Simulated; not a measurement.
Start from Bi in the diamond structure (space group Fd-3m, No. 227; a hypothetical phase, not in the database extracts checked; relaxed with 0.1 eV smearing).

```yaml
crystal:
  lattice:
    - [0.00000, 3.64402, 3.64402]
    - [3.64402, 0.00000, 3.64402]
    - [3.64402, 3.64402, 0.00000]
  atoms:
    - { symbol: Bi, position: [0.75000, 0.75000, 0.75000] }
    - { symbol: Bi, position: [0.50000, 0.50000, 0.50000] }
```

Cartesian axes are those of the cell as printed.

Computed with PBE, PAW, 420 eV (no spin-orbit coupling).

It is then changed as follows: tensor shear ε_xz = −0.73 % (engineering shear γ = -0.0146), atoms relaxed at fixed cell.

Problem. Predict the new energy relative to the base and largest internal atomic displacement.

Solution. The energy drops by 0.3 meV/atom; the largest internal atomic displacement comes out as 0.012 Å.

The base is unstrained; the changed cell is held at the imposed shear. Under tensor shear ε_xz = −0.73 % the cell ends below the base's energy or with stress of the wrong sign: the atoms slid into a distortion or the cell is elastically unstable, so the base is not a stable minimum at this level.
